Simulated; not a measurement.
Consider a 16-atom cell of (Ru,Ti) started in the hexagonal close-packed structure, site fractions Ru 0.500, Ti 0.500, short-range order 0.00 in the first shell of the mixed sites (0 is random, a negative value favours unlike neighbours), space group P1 at the start and Ima2 after relaxation. Its start:

```yaml
crystal:
  lattice:
    - [0.04923, -5.00689, -4.79188]
    - [0.00381, 4.75546, -4.51254]
    - [5.43337, 0.09854, 4.61647]
  atoms:
    - { symbol: Ti, position: [0.62964, 0.46159, 0.24132] }
    - { symbol: Ti, position: [0.20510, 0.56160, 0.02585] }
    - { symbol: Ru, position: [0.69606, 0.05671, 0.99469] }
    - { symbol: Ru, position: [0.32567, 0.19194, 0.75770] }
    - { symbol: Ru, position: [0.44394, 0.74369, 0.48651] }
    - { symbol: Ti, position: [0.94352, 0.24440, 0.49123] }
    - { symbol: Ru, position: [0.08867, 0.93016, 0.24213] }
    - { symbol: Ti, position: [0.83750, 0.71641, 0.77188] }
    - { symbol: Ti, position: [0.53449, 0.14211, 0.52954] }
    - { symbol: Ti, position: [0.11894, 0.31634, 0.22728] }
    - { symbol: Ru, position: [0.65166, 0.83180, 0.23173] }
    - { symbol: Ti, position: [0.31671, 0.98617, 0.99150] }
    - { symbol: Ti, position: [0.42920, 0.58599, 0.76676] }
    - { symbol: Ru, position: [0.92622, 0.07838, 0.75285] }
    - { symbol: Ru, position: [0.05003, 0.68590, 0.51577] }
    - { symbol: Ru, position: [0.80264, 0.46680, 0.97325] }
```

These are PBE (plane waves to 420 eV, PAW) values and carry that method's errors. No spin–orbit coupling; the runs are not spin-polarised. Its k-point mesh 6×6×6, Fermi–Dirac width 0.05 eV.

Problem. Predict the alloy's volume and bond lengths.

Solution. 
- volume per atom: 15.22 Å³
- Ru–Ti bonds: 2.752 Å on average, from 2.539 to 3.483 (56)
- Ti–Ti bonds: 3.144 Å on average, from 2.737 to 3.717 (30)
- Ru–Ru bonds: 2.896 Å on average, from 2.622 to 3.143 (22)
- check of the structure type: not passed: over a tenth of the atoms count other neighbours than the ideal type within 1.2 times their shortest bond (scaled by covalent radii), so no mixing enthalpy is given
